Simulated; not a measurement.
Consider this model of amorphous In₂₄O₃₉W.

```yaml
crystal:
  lattice:
    - [9.75201, -0.06649, -0.12389]
    - [-0.06649, 9.44211, 0.07122]
    - [-0.12389, 0.07122, 9.73503]
  atoms:
    - { symbol: In, position: [0.64262, 0.95415, 0.61326] }
    - { symbol: In, position: [0.85095, 0.85786, 0.18718] }
    - { symbol: In, position: [0.52394, 0.17401, 0.86402] }
    - { symbol: In, position: [0.01005, 0.01645, 0.49234] }
    - { symbol: In, position: [0.38049, 0.15760, 0.54579] }
    - { symbol: In, position: [0.63622, 0.11726, 0.19324] }
    - { symbol: In, position: [0.94458, 0.84969, 0.79524] }
    - { symbol: In, position: [0.77459, 0.48340, 0.81212] }
    - { symbol: In, position: [0.61556, 0.79862, 0.96191] }
    - { symbol: In, position: [0.22637, 0.82874, 0.04228] }
    - { symbol: In, position: [0.17387, 0.74279, 0.37139] }
    - { symbol: In, position: [0.26121, 0.12586, 0.19421] }
    - { symbol: In, position: [0.69640, 0.27001, 0.48329] }
    - { symbol: In, position: [0.06830, 0.35193, 0.44821] }
    - { symbol: In, position: [0.30782, 0.85370, 0.71350] }
    - { symbol: In, position: [0.75927, 0.49456, 0.17015] }
    - { symbol: In, position: [0.43634, 0.44811, 0.25803] }
    - { symbol: In, position: [0.83830, 0.66021, 0.51135] }
    - { symbol: In, position: [0.12913, 0.56275, 0.71032] }
    - { symbol: In, position: [0.41676, 0.54315, 0.90534] }
    - { symbol: In, position: [0.18110, 0.20560, 0.83495] }
    - { symbol: In, position: [0.50033, 0.83678, 0.34544] }
    - { symbol: In, position: [0.88174, 0.14880, 0.94718] }
    - { symbol: In, position: [0.50236, 0.56104, 0.56741] }
    - { symbol: O, position: [0.04894, 0.29684, 0.98010] }
    - { symbol: O, position: [0.38198, 0.33517, 0.84712] }
    - { symbol: O, position: [0.62400, 0.05665, 0.39974] }
    - { symbol: O, position: [0.40120, 0.77863, 0.93037] }
    - { symbol: O, position: [0.62435, 0.87639, 0.16957] }
    - { symbol: O, position: [0.44931, 0.36136, 0.46334] }
    - { symbol: O, position: [0.91833, 0.62400, 0.72517] }
    - { symbol: O, position: [0.38355, 0.63744, 0.37277] }
    - { symbol: O, position: [0.14085, 0.78180, 0.83997] }
    - { symbol: O, position: [0.90494, 0.20695, 0.47915] }
    - { symbol: O, position: [0.19976, 0.16630, 0.40809] }
    - { symbol: O, position: [0.54480, 0.54979, 0.09890] }
    - { symbol: O, position: [0.58506, 0.17758, 0.64531] }
    - { symbol: O, position: [0.65412, 0.33617, 0.27362] }
    - { symbol: O, position: [0.60838, 0.61790, 0.81947] }
    - { symbol: O, position: [0.45656, 0.16014, 0.08932] }
    - { symbol: O, position: [0.16642, 0.04295, 0.02054] }
    - { symbol: O, position: [0.90352, 0.51919, 0.01449] }
    - { symbol: O, position: [0.32829, 0.07761, 0.74857] }
    - { symbol: O, position: [0.34066, 0.62303, 0.68972] }
    - { symbol: O, position: [0.71592, 0.46880, 0.58546] }
    - { symbol: O, position: [0.72006, 0.29307, 0.91181] }
    - { symbol: O, position: [0.13385, 0.34559, 0.66119] }
    - { symbol: O, position: [0.85133, 0.88514, 0.59395] }
    - { symbol: O, position: [0.98708, 0.07481, 0.78324] }
    - { symbol: O, position: [0.62580, 0.74067, 0.51218] }
    - { symbol: O, position: [0.42840, 0.93027, 0.54293] }
    - { symbol: O, position: [0.19076, 0.52315, 0.93446] }
    - { symbol: O, position: [0.80701, 0.66350, 0.29559] }
    - { symbol: O, position: [0.63544, 0.98032, 0.83560] }
    - { symbol: O, position: [0.83653, 0.81113, 0.97699] }
    - { symbol: O, position: [0.13702, 0.65096, 0.16001] }
    - { symbol: O, position: [0.24434, 0.36714, 0.17762] }
    - { symbol: O, position: [0.30846, 0.89909, 0.24531] }
    - { symbol: O, position: [0.01828, 0.89609, 0.31153] }
    - { symbol: O, position: [0.98783, 0.40797, 0.24519] }
    - { symbol: O, position: [0.83727, 0.08516, 0.14180] }
    - { symbol: O, position: [0.14576, 0.85745, 0.56079] }
    - { symbol: O, position: [0.05926, 0.57739, 0.48528] }
    - { symbol: W, position: [0.08489, 0.46526, 0.08653] }
```

Methods: PBE, scalar-relativistic without spin-orbit coupling; r2SCAN, scalar-relativistic without spin-orbit coupling; HSE06, scalar-relativistic without spin-orbit coupling. Neutral PBE cell, which sets geometry, pressure and energy: sampling: a 2×2×2 Γ-centred mesh; Fermi-Dirac width 0.02 eV; no spin polarisation. Exact exchange is cut at the faces of this 9 Å cell, which leaves hybrid gaps a finite-size error.

It comes from a melt-quench run on a machine-learned potential (CHGNet), relaxed afterwards by DFT. O atoms were pushed apart under 1.9 Å during the dynamics, to hinder bonds among them. The hot cell started wider than the set density and was brought back towards it in steps. It is the lowest in DFT energy of 2 quenches. It is a model cell: composition and starting density were chosen by hand, and all elements were melted together. No dispersion term was used. Its density started from a set value of 6.53 and ended at 6.60 g/cm³. The quench (nominally 280 K/ps over its main leg) was far faster than any real one, so the model tends to hold more defects than a real film. A cell of this size samples the disorder only roughly. Volume and shape were free in the relaxation.

Task: Give the pressure, the energy against reference phases and the spacing of the highest filled and lowest empty levels.

Result: 
| Property | Result |
|---|---|
| Pressure on a 2×2×2 Γ-centred mesh | 0.14 GPa |
| Largest force and stress component on that mesh (the relaxation ran on the zone centre alone) | 0.10 eV/Å and 0.2 GPa |
| Energy relative to bixbyite In2O3 + WO3 (P4/nmm) (lowest mix at this level among the phases computed, not always the ambient ones) | 0.155 eV/atom |
| Level gap on a 2×2×2 Γ-centred mesh (PBE) | 0.66 eV |
| Level gap at the zone centre (PBE) | 0.65 eV |
| Level gap at the zone centre (r2SCAN) | 1.11 eV |
| Level gap at the zone centre (HSE06) | 2.07 eV |
| Distance between the nearest levels spread over more than a fifth of the atoms or a third of the atoms of their main element (six at least) (PBE, zone centre) | 0.74 eV |

Task: At PBE and the zone centre, how localised are the states just below and above the Fermi level (participation number: the atoms over which a state spreads)?

Result: The highest filled state is spread over 7.7 atoms' worth, largest on O26, with weights by element (charge in smoothed Voronoi cells) O 0.95, In 0.04, W 0.00. The lowest empty state is spread over 60.5 atoms' worth, largest on In24, with weights by element (charge in smoothed Voronoi cells) O 0.56, In 0.44, W 0.01.

At PBE the levels at the filled edge of the gap are localised (band-tail or defect states).

Cut-offs for bonds: In-In 3.12 Å, In-O 2.62 Å, In-W 3.08 Å, O-O 1.58 Å, O-W 2.51 Å, W-W 3.04 Å. Two cations that share two anions don't count as bonded, nor two that share one unless they lie closer than In-In 3.04 Å, In-W 3.00 Å, W-W 2.95 Å.

Added carriers, by PBE, scalar-relativistic without spin-orbit coupling on the zone centre alone. Charged cells keep the cell fixed and stand in a uniform background, with no image correction, at a width of 0.01 eV; where the count is odd the moment is locked at 1 μB, unless the neutral cell bore moments. Each starts from the undistorted neutral geometry alone. PBE's self-interaction favours spread-out carriers, so it can miss traps that a hybrid finds.

Task: What happens at PBE when the cell takes an extra electron and the atoms relax?

Result: Relaxation lowers the charged cell by 0.01 eV. The largest moves are O42 0.01 Å, O49 0.01 Å, In16 0.01 Å, O60 0.01 Å. The level that holds the added charge spreads over 60.5 atoms' worth, most on O41 (weight 0.02): a carrier spread over the cell. No bond crosses its cut-off with a change of over 0.15 Å (metal-metal contacts aside). Made neutral again at that geometry, the cell lies +0.00 eV from the neutral start.

Task: What happens at PBE when the cell takes a hole and the atoms relax?

Result: Relaxation lowers the charged cell by 0.08 eV. The largest moves are O26 0.39 Å, O40 0.22 Å, In16 0.16 Å, O47 0.16 Å. The level that was emptied spreads over 3.4 atoms' worth, most on O26 (weight 0.44): a localised (trapped) carrier, which neighbours of that atom can share. Bonds broken: In16-O60. Made neutral again at that geometry, the cell lies +0.49 eV from the neutral start (a closed shell was imposed there, with levels 0.07 eV apart, so this is an upper bound).
